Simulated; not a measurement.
Consider Si in the diamond structure (space group Fd-3m, No. 227; a = 5.470 Å). Axes: x, y, z lie along the cube axes.

Computed with PBE, without spin-orbit coupling.

For the base:

```
Property                                    Result
-----------------------------  -------------------
Band gap                                   0.61 eV
Shortest interatomic distance              2.369 Å
Valence-band top at Γ          0.00, 0.00, 0.00 eV
```

Now apply this change: a pure shear with ε_xy = ε_yx = 0.0143, atoms relaxed at fixed cell.

Q: What happens to the band gap?

A: The band gap drops by 0.20 eV (0.61 eV → 0.41 eV).

Q: What does the calculation give for the shortest interatomic distance after the change?

A: The shortest interatomic distance drops by 0.011 Å to 2.358 Å.

Q: What happens to the valence-band top at Γ?

A: The valence-band top at Γ (three highest levels, from the VBM) goes from 0.00, 0.00, 0.00 eV to 0.00, -0.14, -0.25 eV.

The cells carry an imposed strain or load. No phonon test of stability was made.
